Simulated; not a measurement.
Base system: Ta2O5 (space group Pmmm, No. 47; a = 3.670 Å, b = 3.859 Å, c = 6.433 Å; a cell from a computed database, its experimental status unchecked).

The change: a hydrostatic pressure of 3 GPa.

Levels (PAW): PBEsol (420 eV, no spin-orbit coupling); PBEsol+SOC (420 eV, with spin-orbit coupling).

The geometry is relaxed with PBEsol.

- PBEsol band gap: 0.33 eV
- PBEsol gap character: indirect, R → X

With PBEsol+SOC at the same geometry, the band gap falls by 0.09 eV, from 0.33 eV to 0.24 eV; the electron mass is 0.95 mₑ along a, 0.33 mₑ along b, 2.5 mₑ along c (at X); the gap character remains indirect, R → X.

Single points use the geometry relaxed with PBEsol. The spin-orbit shifts are approximate. With Ta present, leaving out spin-orbit coupling can change the band edges. Load acts through the strain it causes; cell and atoms are relaxed under it. Effective masses come from finite differences of ±0.01 Å⁻¹. Whether these cells are dynamically stable was not tested. The small gap is that of this high-symmetry cell at the PBEsol level, which tends to underestimate gaps; real Ta2O5 is a wide-gap insulator.
